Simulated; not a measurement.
## LaB6 (0 0 1) on Si0.5Ge0.5, ordered in pairs of (001) planes (0 0 1) (film strained to the substrate, faces as cut)

A periodic stack without vacuum, LaB6 (0 0 1) on Si0.5Ge0.5, ordered in pairs of (001) planes (0 0 1) (film strained to the substrate, faces as cut): substrate slab Ge6Si6, film La3B12, surface cells [[-1, -1], [1, 0]] and [[0, 1], [-1, 0]], film strained by -4.7 and -4.6 %, faces Si/Si and La/La as cut (like faces can put a slab off its formula).

The start was prepared with a machine-learned potential, and the result is one local minimum, with the in-plane cell held and forces under 0.04 eV/Å; the film can end far from its bulk form.

Calculation: PBE (plane waves to 420 eV, PAW). Scalar-relativistic, without spin–orbit coupling; the runs are not spin-polarised; PBE gaps are too small against experiment. Its k-point mesh 8×8×1, Fermi–Dirac width 0.05 eV.

interface area: 15.7 Å²
period: 26.23 Å
gaps between the outermost planes at the two interfaces: 1.42 and 1.42 Å
La–Si contacts across the interfaces within 1.22 times the sum of covalent radii: 8, mean 3.14 Å
Ge–La contacts across the interfaces within 1.22 times the sum of covalent radii: 4, mean 3.40 Å
B–Si contacts across the interfaces within 1.22 times the sum of covalent radii: 2, mean 2.04 Å
estimate of the barrier: withheld, since the Fermi level falls at or inside a band of the host, which a slab this thin can't settle

```xyz
27
Lattice="3.9580 0.0000 0.1705 -0.0004 3.9633 0.0004 0.2816 -0.0016 26.2626" Properties=species:S:1:pos:R:3 pbc="T T T"
Ge     0.7843    -0.5506     1.8054
Ge     2.6778    -0.5514     3.3960
Ge     0.5164    -0.5520     7.4367
Ge     2.4282    -0.5521     8.9974
Ge     0.2679    -0.5525    13.0378
Ge     2.1626    -0.5515    14.6265
Si     2.6307     1.4301     4.7991
Si     1.3058     1.4313     0.4912
Si     2.3480     1.4294    10.3927
Si     0.5948     1.4297     6.0416
Si     1.6448     1.4303    15.9428
Si     0.3130     1.4292    11.6355
La     3.7272     3.4126    17.4551
La     3.5978     3.4121    21.4328
B      1.7060     4.2017    19.2536
B      1.7063     2.6234    19.2532
B      2.9023     1.4308    19.3212
B      0.5155     1.4307    19.2150
B      1.6533     1.4307    20.5173
B      1.7826     1.4307    17.9732
La     3.4678     3.4119    25.4104
B      1.5311     4.2010    23.4416
B      1.5314     2.6226    23.4414
B      2.7223     1.4302    23.4804
B      0.3356     1.4301    23.3736
B      1.4552     1.4302    24.7222
B      1.5848     1.4302    22.1776
```
